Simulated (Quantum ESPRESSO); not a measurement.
Worked example: self-consistent single point of AlSb (R3m, 2 atoms in the cell) in Quantum ESPRESSO.

Level of theory: PBE, PSlibrary PAW (PBE) pseudopotentials (plane waves; Quantum ESPRESSO).

```
AlSb
1.0
    2.16431    -1.24956     3.53430
    0.00000     2.49912     3.53430
   -2.16431    -1.24956     3.53430
Al Sb
1 1
Direct
  0.00472   0.00472   0.00472
  0.25000   0.25000   0.25000
```

Reference input (self-consistent single point, DFT, PBE, plane waves, PSlibrary PAW (PBE) pseudopotentials): ecutwfc = 35 Ry; ecutrho = 210 Ry; occupations = smearing; smearing = fermi-dirac; degauss = 0.000734986 Ry; potentials = {Al: Al.pbe-n-kjpaw_psl.1.0.0.UPF, Sb: Sb.pbe-n-kjpaw_psl.1.0.0.UPF}; K_POINTS = automatic 7 7 7 0 0 0; conv_thr = 1e-10 Ry. This run's input differs from it in these lines:

```diff
@@ -30,3 +30,3 @@
 K_POINTS {automatic}
-7 7 7  0 0 0
+8 8 8  0 0 0
```

The program printed (abridged):

```
     Self-consistent Calculation

     iteration #  1     ecut=    35.00 Ry     beta= 0.70

     Threshold (ethr) on eigenvalues was too large:
     Diagonalizing with lowered threshold

     total energy              =    -387.18661953 Ry
     estimated scf accuracy    <       0.03435253 Ry

     iteration #  2     ecut=    35.00 Ry     beta= 0.70

     total energy              =    -387.18873087 Ry
     estimated scf accuracy    <       0.00218704 Ry

     iteration #  3     ecut=    35.00 Ry     beta= 0.70

     total energy              =    -387.18908197 Ry
     estimated scf accuracy    <       0.00019020 Ry

   [... 4 blocks of this kind left out ...]

     iteration #  8     ecut=    35.00 Ry     beta= 0.70

     total energy              =    -387.18912872 Ry
     estimated scf accuracy    <          1.4E-10 Ry

     iteration #  9     ecut=    35.00 Ry     beta= 0.70
     End of self-consistent calculation

     the Fermi energy is     4.8823 ev

!    total energy              =    -387.18912872 Ry
     estimated scf accuracy    <          2.7E-12 Ry
     smearing contrib. (-TS)   =      -0.00000000 Ry
     internal energy E=F+TS    =    -387.18912872 Ry

     convergence has been achieved in   9 iterations

     Forces acting on atoms (cartesian axes, Ry/au):

     atom    1 type  1   force =    -0.00000000    0.00000000   -0.01794231
     atom    2 type  2   force =     0.00000000   -0.00000000    0.01794231

     Total force =     0.025374     Total SCF correction =     0.000000

          total   stress  (Ry/bohr**3)                   (kbar)     P=       29.68
   0.00015129   0.00000000  -0.00000000           22.26        0.00       -0.00
   0.00000000   0.00015129   0.00000000            0.00       22.26        0.00
  -0.00000000   0.00000000   0.00030264           -0.00        0.00       44.52

   JOB DONE.
```

The run converged in 9 iterations. Against the reference run the free energy falls by 1.8 meV/atom, the pressure stays at 2.97 GPa, the largest force moves little (0.462 to 0.461 eV/Å) and the gap on the mesh hardly changes (1.091 to 1.097 eV).

The starting cell has typed, rounded lattice constants, without a prior relaxation at this level. Its lattice was rescaled by up to half a per cent. One atom was moved a little off its site on purpose. Spin-orbit coupling is off.
